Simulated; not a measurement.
Terminations of the (111)A surface of zinc-blende BP (B plane on top), measured from the surface '2x2 with 3 H on 4 top atoms'. Atoms come from or go to: B: alpha boron, H: ½ H2(g), I: ½ I2(g), P: black phosphorus. ΔE is the energy of forming the row's surface from that one (negative: more stable at these reservoirs); the vacuum level's shift is aligned on the shared bottom. No zero-point or thermal terms. These are constructed structures in small cells; real faces may alloy, dewet or reconstruct in larger ones, and not all known structures of the face are among them. Slabs of about 14 Å with all that they carry, Fermi-Dirac smearing of 0.025 eV. Bottom of the slabs: H caps. Relaxed from the named starts with such symmetry as they have, on meshes of like density; energies extrapolated to zero smearing; no spin-orbit coupling, no U. Spin-polarised runs, if any, are marked in brackets, and their order is one that fits the cell; the others ran without spin. Where a second, spin-polarised start was run, the lower counts. A dash marks a value that is undefined for that row (no clear gap, or no work function of a gapped slab) or was not read reliably on its mesh.

Calculation: PBE (plane waves to 420 eV, PAW).

| surface | atoms added per 1x1 | ΔE per 1x1 (eV) | slab gap (eV) | shift of the vacuum level (eV) | work function (eV) |
|---|---|---|---|---|---|
| 2x2 P adatom at H3 | -0.75 H, +0.25 P | 0.90 | 0.76 | 0.60 | – |
| I on every top atom [spin start, no net moment] | -0.75 H, +1 I | 0.70 | – | -0.84 | – |
| 2x2 B adatom at T4 (3 B–B bonds formed) | +0.25 B, -0.75 H | 1.35 | 0.95 | 0.47 | – |
| 2x2 with 2 H on 4 top atoms [spin, 1.0 μB a cell] | -0.25 H | ? | – | -0.07 | 4.32 |
| 2x2 P adatom started at T1 (2 B–P bonds formed; it left T1 and ended in the same structure as the H3 row) | -0.75 H, +0.25 P | 0.90 | 0.76 | 0.60 | – |
| 2x2 with 1 H on 4 top atoms | -0.5 H | 0.89 | – | -0.18 | 4.15 |

### Question
Complete the blanks.

### Answer

- 2x2 with 2 H on 4 top atoms [spin, 1.0 μB a cell], ΔE per 1x1 (eV): 0.41
